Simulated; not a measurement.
Consider the following.

```xyz
5
Lattice="4.5405 0.0000 -0.0341 0.0000 4.5405 0.0000 -0.0341 0.0000 4.5405" Properties=species:S:1:pos:R:3 pbc="T T T"
Cs     0.0000     0.0000     0.0000
Ca     2.2532     2.2703     2.2532
H      2.2532     0.0000     2.2532
H     -0.0170     2.2703     2.2703
H      2.2703     2.2703    -0.0170
```

No spin polarisation.

Computed with PBEsol, PAW, 420 eV (without spin-orbit coupling). k-mesh 7×7×7 (Γ-centred); smearing 0.05 eV (Fermi–Dirac).

Q: Predict the space group, band gap, electron mass and gap character.

A: The space group comes out as Cmmm (No. 65) and the band gap is 2.85 eV. The electron mass comes out as 0.45 mₑ along y, 0.43 mₑ across (at Y) and the gap character comes out as direct at Y.

The cells carry an imposed strain or load. Effective masses come from finite differences of ±0.01 Å⁻¹. Stability against distortions was not tested. The cell was made from CsCaH₃ in the cubic perovskite structure (space group Pm-3m, No. 221; a cell from a computed database, its experimental status unchecked) by this change: tensor shear ε_xz = −0.75 %. Many cubic perovskites are stable only at high temperature; tilts and polar distortions were not tested.
